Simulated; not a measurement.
```
CELL_PARAMETERS angstrom
      3.75505     0.00000     0.00000
     -1.87752     3.25197     0.00000
      0.00000     0.00000    39.94000
ATOMIC_POSITIONS crystal
  Se 0.66667 0.33333 0.22968
  Zr 0.00000 0.00000 0.26960
  Se 0.33333 0.66667 0.30939
  Se 0.66667 0.33333 0.38335
  Zr 0.33333 0.66667 0.42318
  Se 0.00000 0.00000 0.46294
  Se 0.66667 0.33333 0.53704
  Zr 0.00000 0.00000 0.57686
  Se 0.33333 0.66667 0.61663
  Se 0.66667 0.33333 0.69060
  Zr 0.33333 0.66667 0.73042
  Se 0.00000 0.00000 0.77030
```

All values below come from PBE+D3(BJ) (plane waves to 420 eV, PAW). Scalar-relativistic, without spin–orbit coupling; PBE gaps are too small against experiment. Its k-point mesh 9×9×1, Fermi–Dirac width 0.01 eV. A dipole correction is on.

### Question
Name the layers and their stacking, and give its gap.

### Answer
4 layers of ZrSe2, started at antiparallel, shifted by (1/3,2/3) (ZrSe2 octahedral (1T); facing atoms over hollows or bridges).
* **step of the vacuum level across the stack (top less bottom)**: -0.28 eV
* **PBE gap over the mesh and listed points off it**: 0.11 eV, indirect (lowest direct gap 0.84 eV)
* **valence and conduction edges under the vacuum level of the lower face**: 5.55 and 5.44 eV
